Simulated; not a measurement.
One base run on CsPbI3 (Pm-3m, 5 atoms in the cell) and variants with one or two settings moved

```xyz
5
Lattice="6.1352 0.0000 0.0000 0.0000 6.1352 0.0000 0.0000 0.0000 6.1352" Properties=species:S:1:pos:R:3 pbc="T T T"
Cs     3.0676     3.0676     3.0676
Pb     0.0000     0.0000     0.0000
I      0.0000     0.0000     3.0676
I      3.0676     0.0000     0.0000
I      0.0000     3.0676     0.0000
```

Base run A: the program with PBE, PAW files, self-consistent single point.

Its settings: kpoints.mp_grid.grid = 6 6 6; hamiltonian.xc = pbe; hamiltonian.pseudopotentials = {kind: paw} (the program's default PAW files); scf.occupations.method = fixed.

The starting cell comes from a database of computed structures (which also holds hypothetical and non-ambient phases and stackings), without a prior relaxation at this level. Its lattice was rescaled by a random factor within 2.5 % of one. Spin-orbit coupling is off. The program's pressure includes its estimate of the finite-basis (Pulay) stress.

ΔF is the free energy per atom less that of run A. A dash stands where there is no value to compare (another energy zero or no entropy term, no result, no spin, no clean gap, or a mesh too coarse for one). 

Run A gave: pressure (GPa) 2.49; gap on the mesh (eV) 1.073; k-points 20; valence electrons 74.

Runs:
- B: crystal.symmetry.detect: default → false
- C: kpoints.mp_grid.grid: 6 6 6 → 4 4 4; kpoints.mp_grid.shift: default → 0.5 0.5 0.5
- D: 2 x 2 x 1 supercell, mesh divided to match; kpoints.mp_grid.grid: 6 6 6 → 3 3 6
- E: scf.convergence.dr2_threshold: default (1e-07 eV) → 1e-12 eV
- F: scf.mixing.preconditioner: default (the program chose Resta) → kerker_dos
- G: scf.mixing.algorithm: default (the program chose MSR1) → broyden; scf.mixing.beta: default → 0.2

What does run C change against A?

The free energy drops by 12.6 meV/atom, the pressure goes from 2.49 to 2.31 GPa and the gap on the mesh goes from 1.073 to 2.881 eV. All of this comes from the k-point sampling, not from the material. Both band edges lie at R (0.5 0.5 0.5), which the 6 6 6 mesh holds and the shifted 4 4 4 mesh misses, so 2.881 eV is not the PBE gap of this cell.

| run | ΔF (meV/atom) | pressure (GPa) | gap on the mesh (eV) | k-points | valence electrons |
|---|---|---|---|---|---|
| A | 0.00 | 2.49 | 1.073 | 20 | 74 |
| B | 0.00 | 2.49 | 1.073 | 112 | 74 |
| C | -12.6 | 2.31 | 2.881 | 4 | 74 |
| D | 0.00 | 2.49 | – | 12 | 296 |
| E | 0.00 | 2.49 | 1.073 | 20 | 74 |
| F | 0.00 | 2.49 | 1.073 | 20 | 74 |
| G | 0.00 | 2.49 | 1.073 | 20 | 74 |

Keys are those of the program.
